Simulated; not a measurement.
AlN, pressure series

The reference is AlN in the rock salt structure (space group Fm-3m, No. 225; a model cell, its experimental status unchecked).

```cif
data_AlN
_chemical_formula_sum 'Al1 N1'
_space_group_name_H-M_alt 'P 1'
_space_group_IT_number 1
_cell_length_a 2.86042
_cell_length_b 2.86042
_cell_length_c 2.86042
_cell_angle_alpha 60.000
_cell_angle_beta 60.000
_cell_angle_gamma 60.000
loop_
_space_group_symop_operation_xyz
  'x, y, z'
loop_
_atom_site_label
_atom_site_type_symbol
_atom_site_fract_x
_atom_site_fract_y
_atom_site_fract_z
_atom_site_occupancy
Al1 Al 0.50000 0.50000 0.50000 1
N1 N 0.00000 0.00000 0.00000 1
```

Cell and atoms are relaxed at each pressure.

All numbers come from Kohn–Sham DFT with the PBEsol functional, run with PAW and 420 eV plane waves, spin-orbit coupling left out.

Candidates:
(a) pressure 7.5 GPa
(b) pressure −2 GPa
(c) pressure 0.7 GPa
(d) pressure 3 GPa

For the base:

```
Item       Result
--------  -------
Band gap  4.55 eV
```

**Question.** Order them by band gap, highest first.

**Answer.** (a) pressure 7.5 GPa (4.81 eV), (d) pressure 3 GPa (4.65 eV), (c) pressure 0.7 GPa (4.57 eV), (b) pressure −2 GPa (4.47 eV)

Load acts through the strain it causes; cell and atoms are relaxed under it. No phonon test of stability was made. No other phases were tried under pressure. The base started in Pnma and relaxed to Fm-3m at this level. This is not the structure that AlN has at room temperature and ambient pressure.
